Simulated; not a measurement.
Run on Be3N2 (R3m, 5 atoms in the cell): relaxation of cell and atoms.

Computed with LDA (PW92), PAW files made with PBE (plane waves).

```xyz
5
Lattice="1.4198 0.8197 4.8662 -1.4198 0.8197 4.8662 0.0000 -1.6395 4.8662" Properties=species:S:1:pos:R:3 pbc="T T T"
Be     0.0000     0.0000    12.5402
Be     0.0000     0.0000     4.6378
Be     0.0000     0.0000     1.2965
N      0.0000     0.0000     2.9805
N      0.0000     0.0000    10.3422
```

Reference input (self-consistent single point, DFT, LDA (PW92), plane waves, PAW files made with PBE): kpoints.mp_grid.grid = 9 9 9; hamiltonian.xc = lda; hamiltonian.pseudopotentials = {kind: paw} (the program's default PAW files); scf.occupations.method = fixed. This run's input differs from it in these lines:

```diff
@@ -23,2 +23,4 @@
     method: fixed
+relax:
+  cell: {}
 output:
```

The program printed (abridged):

```
   [... SCF lines of the steps left out ...]
relax step   1: F+E_penalty+E_count = -1018.27461372 eV  Δ(F+E_penalty+E_count) = +0.000e0 eV  max|allowed force component| = 4.504e-2 eV/Å  Δτ_max = 0.0000 Å  P = -7.519 GPa  Ω = 33.981 Å³  (9 SCF iters, dr2 threshold 1.00e-7 eV, accepted)
relax step   2: F+E_penalty+E_count = -1018.29577105 eV  Δ(F+E_penalty+E_count) = -2.116e-2 eV  max|allowed force component| = 2.978e-2 eV/Å  Δτ_max = 0.0008 Å  P = -4.048 GPa  Ω = 33.435 Å³  energy of the carried Pulay correction = +1.384e-3 eV  (5 [...]
   [... lines left out ...]
relax step   8: F+E_penalty+E_count = -1018.30302394 eV  Δ(F+E_penalty+E_count) = -6.136e-5 eV  max|allowed force component| = 1.448e-4 eV/Å  Δτ_max = 0.0001 Å  P = -0.002 GPa  Ω = 32.809 Å³  energy of the carried Pulay correction = +5.159e-5 eV  (4 [...]
relax step   9: F+E_penalty+E_count = -1018.30295276 eV  Δ(F+E_penalty+E_count) = +7.118e-5 eV  max|allowed force component| = 1.090e-4 eV/Å  Δτ_max = 0.0000 Å  P = -0.004 GPa  Ω = 32.809 Å³  stress off target by 4.19e-3 GPa  SCF on the basis [...]
basis re-selected at this cell: Δ(F+E_penalty+E_count) = +7.118e-5 eV, ΔP = -0.002 GPa vs the last step
the relaxation is at rest under the 6 symmetry operations that the run kept from its start: a minimum is not shown …
Stability not checked: this state was not tested for a lower state beside it, because too few of the mixer's solves of this state at the end of the SCF gave a …
Free energy (F): -1018.302953 eV
Internal energy: -1018.302953 eV  (E = F + TS)
   [... lines left out ...]
Fermi energy:    8.130607 eV
  cell:  # Å, volume = 32.8086 Å³
   [... lines left out ...]
    - { symbol: Be, position: [0.31781219765660085, 0.31781219765660085, 0.31781219765660074] }
    - { symbol: Be, position: [0.08889138965771932, 0.08889138965771932, 0.0888913896577193] }
    - { symbol: N, position: [0.20422936217390142, 0.20422936217390142, 0.2042293621739014] }
    - { symbol: N, position: [0.7087106793034483, 0.7087106793034483, 0.7087106793034481] }
```

The run converged. 

Summary of the result:
Free energy E − TS (on the zero of these files): -1018.3030 eV
Top of the valence band (on the code's own zero): 8.13 eV
Gap on the k-point mesh: 2.93 eV
Pressure: 0.00 GPa
Final cell: a = b = c = 5.0660 Å, α = β = γ = 32.20°
Final volume per atom: 6.56 Å³
Relaxation steps: 9

The starting cell comes from a database of computed structures (which also holds hypothetical and non-ambient phases and stackings), without a prior relaxation at this level. The relaxation keeps the symmetry of its start, so its end need not be a minimum. The program's pressure includes its estimate of the finite-basis (Pulay) stress.

Keys are those of the program.
